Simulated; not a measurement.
# Cs2AgBiBr6: response to strain

The reference is Cs2AgBiBr6 (space group Fm-3m, No. 225).

```
CELL_PARAMETERS angstrom
      0.00000     5.73848     5.73848
      5.73848     0.00000     5.73848
      5.73848     5.73848     0.00000
ATOMIC_POSITIONS crystal
  Cs 0.25000 0.25000 0.25000
  Cs 0.75000 0.75000 0.75000
  Ag 0.50000 0.50000 0.50000
  Bi 0.00000 0.00000 0.00000
  Br 0.74863 0.25137 0.25137
  Br 0.25137 0.74863 0.74863
  Br 0.25137 0.74863 0.25137
  Br 0.74863 0.25137 0.74863
  Br 0.25137 0.25137 0.74863
  Br 0.74863 0.74863 0.25137
```

Cartesian axes are those of the cell as printed.

Strains are applied to the cell and any free atomic positions relax; under biaxial strain the out-of-plane vector relaxes too.

Level of theory: PBE/PAW, without spin-orbit coupling.

Notes on the quantities. pressure: mean of the normal stresses, compression positive.

| variant | pressure | space group | gap character |
|---|---|---|---|
| base | 0.00 GPa | Fm-3m (No. 225) | – |
| biaxial strain −2.72 %, plane normal [001], relaxed out of plane | ? | I4/mmm (No. 139) | indirect, X → N |
| biaxial strain +3.28 %, plane normal [110], relaxed out of plane | -0.55 GPa | Immm (No. 71) | indirect, T → R |
| uniaxial strain ε_xx = +3.45 % | ? | I4/mmm (No. 139) | indirect, X → N |
| uniaxial strain ε_zz = −4.09 % | ? | I4/mmm (No. 139) | indirect, M → N |
| tensor shear ε_xz = +2.34 % | 0.02 GPa | Immm (No. 71) | indirect, T → R |
| tensor shear ε_xz = −1.39 % | 0.01 GPa | Immm (No. 71) | indirect, T → R |
| tensor shear ε_xy = −2.28 % | 0.02 GPa | Immm (No. 71) | indirect, T → R |

Q: Complete the table.

A: 
- biaxial strain −2.72 %, plane normal [001], relaxed out of plane, pressure: 0.79 GPa
- uniaxial strain ε_xx = +3.45 %, pressure: -0.56 GPa
- uniaxial strain ε_zz = −4.09 %, pressure: 1.09 GPa

A biaxial case was relaxed in a doubled cell and then solved in the primitive one. With Bi present, leaving out spin-orbit coupling can change the band edges. No phonon test of stability was made. Labels are those of the standard path for the cell's own space group.
